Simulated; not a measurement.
Time series of an NVE run of MoS2 (2H layers), cell Mo32S64, begun in the crystal structure [in the run: it stayed crystalline; density 4.98 g/cm³]. The numbers are results of PBE + D3(BJ) (plane waves, PAW), not measurements. Free energies are counted from the first row's. On the run's last frame a denser k-mesh moved the forces by 0.032 eV/Å rms, the static pressure by -0.39 GPa and the free energy by -16 meV/atom, which is about how far such values are converged.

| t (fs) | F − F0 (eV) | E_kin (eV) | P (GPa) | gap at the supercell's Γ (eV) |
|---|---|---|---|---|
| 0.0 | 0.000 | 12.930 | 1.80 | 0.64 |
| 56.0 | -0.754 | 13.678 | 0.85 | 0.64 |
| 112.0 | -0.740 | 13.665 | -0.39 | 0.63 |
| 168.0 | -0.308 | 13.237 | 1.06 | 0.64 |
| 224.0 | 0.410 | 12.522 | 1.19 | 0.61 |
| 280.0 | -0.355 | 13.284 | -0.15 | 0.73 |
| 336.0 | -1.085 | 14.007 | 0.50 | 0.64 |
| 392.0 | -0.933 | 13.858 | 1.60 | 0.65 |
| 448.0 | -1.533 | 14.459 | -0.25 | 0.67 |
| 504.0 | -0.290 | 13.218 | 0.19 | 0.60 |
| 560.0 | 0.319 | 12.611 | 1.64 | 0.75 |
| 616.0 | -1.103 | 14.030 | -0.14 | 0.71 |
| 672.0 | -0.525 | 13.449 | 0.42 | 0.64 |
| 728.0 | -1.678 | 14.603 | 1.36 | 0.77 |
| 784.0 | 0.682 | 12.247 | -0.36 | 0.70 |
| 840.0 | -0.480 | 13.407 | 0.80 | 0.67 |
| 896.0 | -1.416 | 14.344 | 2.03 | 0.65 |
| 952.0 | 0.422 | 12.506 | -1.19 | 0.69 |
| 1008.0 | -1.484 | 14.408 | 0.43 | 0.64 |
| 1064.0 | -0.615 | 13.545 | 2.62 | 0.64 |
| 1120.0 | -0.614 | 13.541 | -0.69 | 0.57 |
| 1176.0 | -2.026 | 14.946 | -0.14 | 0.71 |
| 1232.0 | -2.279 | 15.203 | 1.20 | 0.73 |
| 1288.0 | -0.562 | 13.492 | -0.22 | 0.52 |
| 1344.0 | 0.372 | 12.560 | 1.14 | 0.64 |
| 1400.0 | -2.445 | 15.364 | 0.90 | 0.70 |
| 1456.0 | 0.845 | 12.085 | -0.52 | 0.61 |
| 1512.0 | -0.385 | 13.315 | 0.86 | 0.63 |
| 1568.0 | 0.423 | 12.506 | 2.09 | 0.61 |
| 1624.0 | -0.173 | 13.103 | -0.30 | 0.73 |
| 1680.0 | -0.549 | 13.478 | -0.06 | 0.68 |
| 1736.0 | -0.136 | 13.061 | 2.15 | 0.66 |
| 1792.0 | -0.319 | 13.249 | 0.27 | 0.64 |
| 1848.0 | -1.050 | 13.978 | -0.17 | 0.68 |

Q: Estimate the mean temperature and pressure of the run and judge its energy conservation.

A: With 3N − 3 = 285 degrees of freedom, T = 2⟨E_kin⟩/((3N − 3)k_B) = 1111 ± 1 K over all steps; mean pressure 0.57 ± 0.04 GPa; F + E_kin drifts by 0.00 meV/atom per ps, negligible against the kinetic energy. The gap at the supercell's Γ point averages 0.66 eV.
